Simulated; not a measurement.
This input is the reference run, WSe2 (space group P-6m2, No. 187), at the program, PBEsol-D3(BJ), PAW, cutoff 420 eV, without spin-orbit coupling:

Input:
```yaml
crystal:
  lattice:
    - [3.2377330192, 0, 0]
    - [-1.6188665096, 2.8039590453, 0]
    - [0, 0, 12.3700923744]
  atoms:
    - { symbol: Se, position: [0.6666666667, 0.3333333333, 0.3645100264] }
    - { symbol: W, position: [0.3333333333, 0.6666666667, 0.5] }
    - { symbol: Se, position: [0.6666666667, 0.3333333333, 0.6354899736] }
    - { symbol: Se, position: [0, 0, 0.8643978049] }
    - { symbol: W, position: [0.6666666667, 0.3333333333, 0] }
    - { symbol: Se, position: [0, 0, 0.1356021951] }
basis: { ecutwfc: 420, ecutrho_ratio: 4, xc_grid: 2, fft_grid_basis: typed }
kpoints: { mp_grid: { grid: [12, 12, 3] } }
hamiltonian:
  xc: pbesol
  dispersion: d3bj
  pseudopotentials: { kind: paw }
scf: { occupations: { method: fermi_dirac, width: 0.05 }, convergence: { dr2_threshold: 0.0000000006 } }
output: { forces: true, stress: true }
checkpoint: { write: state.ck, write_every: 1000 }
```

Write the input for this change: a single point with PBEsol (PAW, spin-orbit coupling included).


Input:
```yaml
crystal:
  lattice:
    - [3.2377330192, 0, 0]
    - [-1.6188665096, 2.8039590453, 0]
    - [0, 0, 12.3700923744]
  atoms:
    - { symbol: Se, position: [0.6666666667, 0.3333333333, 0.3645100264], spin: 0 }
    - { symbol: W, position: [0.3333333333, 0.6666666667, 0.5], spin: 0 }
    - { symbol: Se, position: [0.6666666667, 0.3333333333, 0.6354899736], spin: 0 }
    - { symbol: Se, position: [0, 0, 0.8643978049], spin: 0 }
    - { symbol: W, position: [0.6666666667, 0.3333333333, 0], spin: 0 }
    - { symbol: Se, position: [0, 0, 0.1356021951], spin: 0 }
basis: { ecutwfc: 420, ecutrho_ratio: 4, xc_grid: 2, fft_grid_basis: typed }
kpoints: { mp_grid: { grid: [12, 12, 3] } }
hamiltonian:
  xc: pbesol
  dispersion: none
  pseudopotentials: { kind: paw }
magnetization: { noncollinear: true, spin_orbit: true }
scf: { occupations: { method: fermi_dirac, width: 0.05 }, convergence: { dr2_threshold: 0.0000000006 } }
output: { forces: true, stress: true }
checkpoint: { write: state.ck, write_every: 1000 }
```
This is the input that was run; other choices of cell and start are equally valid.

Some levels are single points on a geometry relaxed with another level. The spin-orbit shifts are approximate. Relaxations can't break the symmetry they start with, and stability was not tested.
